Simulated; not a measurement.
**A computed series for Ag: response to strain**

The reference is Ag in the fcc (Cu type) structure (space group Fm-3m, No. 225; a = 4.148 Å; relaxed with 0.1 eV smearing). Axes: x, y, z lie along the cube axes.

Strains are applied to the cell and any free atomic positions relax.

Computed with PBE (PAW; 420 eV plane waves; spin-orbit coupling left out).

Candidates:
(a) uniaxial strain ε_xx = +4.92 %
(b) tensor shear ε_yz = −2.82 %
(c) isotropic strain +1.46 %

Notes on the quantities. energy relative to the base: free energy F.

### Question
Order them by energy relative to the base, lowest first.

### Answer
(b) tensor shear ε_yz = −2.82 % (+7.2 meV/atom), (c) isotropic strain +1.46 % (+9.0 meV/atom), (a) uniaxial strain ε_xx = +4.92 % (+13 meV/atom)

No phonon test of stability was made.
